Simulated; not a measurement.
Unnamed-code run on MgO (I4mm, 2 atoms in the cell): self-consistent single point.

Method of the run: PBE (plane waves, PAW; the unnamed code).

```
CELL_PARAMETERS angstrom
      0.00000     2.09869     2.09869
      2.09869     0.00000     2.09869
      2.09869     2.09869     0.00000
ATOMIC_POSITIONS crystal
  Mg 0.01191 0.01191 0.98809
  O  0.50000 0.50000 0.50000
```

Reference input (self-consistent single point, DFT, PBE, plane waves, default PAW files): basis.ecutwfc = 420 eV; kpoints.mp_grid.grid = 10 10 10; hamiltonian.xc = pbe; hamiltonian.pseudopotentials = {kind: paw} (the program's default PAW files); scf.occupations.method = fermi_dirac; scf.occupations.width = 0.02 eV. This run's input differs from it in these lines:

Unnamed-code input:
```diff
@@ -16,3 +16,3 @@
 scf:
-  occupations: { method: fermi_dirac, width: 0.02 eV }
+  occupations: { method: fermi_dirac, width: 1.0 eV }
 output:
```

Output, abridged:

```
SCF iter   1: F=—  HF=-2494.171406 eV  |F-HF|=—  |Δ(HF+E_count)|=         —  Δρ=2.02e-3  dr2=8.17e-4  ethr=1.77e-3  ⟨swp⟩=4.7  Hψ=7202  notcnv=0
all-band conjugate gradients solve this SCF's bands
preconditioner: auto → none
SCF iter   2: F=—  HF=-2494.171532 eV  |F-HF|=—  |Δ(HF+E_count)|=   1.26e-4  Δρ=1.24e-3  dr2=3.10e-4  ethr=5.11e-6  ⟨swp⟩=2.4  Hψ=2984  notcnv=0
SCF iter   3: F=—  HF=-2494.171547 eV  |F-HF|=—  |Δ(HF+E_count)|=   1.53e-5  Δρ=6.14e-4  dr2=3.60e-5  ethr=1.94e-6  ⟨swp⟩=2.2  Hψ=1993  notcnv=0
SCF iter   4: F=—  HF=-2494.171531 eV  |F-HF|=—  |Δ(HF+E_count)|=   1.55e-5  Δρ=2.06e-4  dr2=4.10e-6  ethr=2.25e-7  ⟨swp⟩=2.7  Hψ=2459  notcnv=0
SCF iter   5: F=—  HF=-2494.171530 eV  |F-HF|=—  |Δ(HF+E_count)|=   1.09e-6  Δρ=8.32e-5  dr2=9.43e-7  ethr=2.56e-8  ⟨swp⟩=2.8  Hψ=2362  notcnv=0
SCF iter   6: F=-2494.171530 eV  HF=-2494.171530 eV  |F-HF|=6.29e-8  |Δ(HF+E_count)|=   2.65e-7  Δρ=2.34e-5  dr2=7.48e-8  ethr=6.25e-10  ⟨swp⟩=3.1  Hψ=4904  notcnv=0
SCF 1 converged in 6 iterations: F = -2494.171530 eV  dr2 = 7.48e-8
Free energy (F): -2494.171530 eV
Internal energy: -2493.889393 eV  (E = F + TS)
E sigma→0 (E₀):  -2494.030462 eV
Entropy (-TS):   -0.282137 eV (-141.069 meV/atom)
Fermi energy:    12.247668 eV
--- Forces (eV/Å), atoms counted from 1 ---
  atom   1  Mg    -0.00000000    -0.00000000    -0.28932122
  atom   2  O      0.00000000    -0.00000000     0.28930781
--- Stress (GPa, compression-positive) ---
        8.773019       0.000000       0.000000
        0.000000       8.773019       0.000000
        0.000000       0.000000       9.713235
  P = ⅓ Tr σ = 9.0864 GPa (90.864 kbar)
  The stress holds the Pulay correction. Without it, at fixed plane waves, as pw.x and ABINIT print it: P = 8.4750 GPa
```

The run converged in 6 iterations. Against the reference run the free energy drops by 27.3 meV/atom, the pressure goes from 6.73 to 9.09 GPa, the largest force hardly changes (0.292 to 0.289 eV/Å) and the gap on the mesh goes from 4.845 to 4.858 eV.

The starting cell has typed, rounded lattice constants, without a prior relaxation at this level. Its lattice was rescaled by up to half a per cent. One atom was moved a little off its site on purpose. With a pressure of about 9 GPa the cell is away from its equilibrium volume at this level. The unnamed code's pressure includes its estimate of the finite-basis (Pulay) stress. Without the estimate this run gives 8.47 GPa.
